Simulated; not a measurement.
**CsSnI3, response to strain**

Base system: CsSnI$_{3}$ in the cubic perovskite structure (space group Pm-3m, No. 221; a = 6.2713 Å).

Strains are applied to the cell and any free atomic positions relax.

Level of theory: plane-wave PAW DFT at the PBE level (unnamed code 420 eV), no spin-orbit coupling.

Notes on the quantities. energy relative to the base: free energy F.

```
change                    band gap  shortest interatomic distance  pressure  energy relative to the base
------------------------  --------  -----------------------------  --------  ---------------------------
base                       0.45 eV                        3.136 Å   0.1 GPa                   0 meV/atom
isotropic strain −3.00 %      zero                        3.042 Å   1.9 GPa                 +25 meV/atom
isotropic strain −2.40 %   0.12 eV                        3.060 Å  1.47 GPa                 +16 meV/atom
isotropic strain −1.80 %   0.21 eV                        3.079 Å  1.09 GPa                +9.4 meV/atom
isotropic strain −1.20 %   0.29 eV                        3.098 Å  0.73 GPa                +4.5 meV/atom
isotropic strain −0.60 %   0.37 eV                        3.117 Å  0.41 GPa                +1.4 meV/atom
```

Spin-orbit coupling, missing from the scalar runs, can matter with I. No phonon test of stability was made. All final runs are without spin polarisation. Many cubic perovskites are stable only at high temperature; tilts and polar distortions were not tested. Gaps under 0.05 eV, about the width of the smearing, are given as zero. The zero or small gap of CsSnI3 under isotropic strain −3.00 %, CsSnI3 under isotropic strain −2.40 %, CsSnI3 under isotropic strain −1.80 % and CsSnI3 under isotropic strain −1.20 % can change with the level of theory.
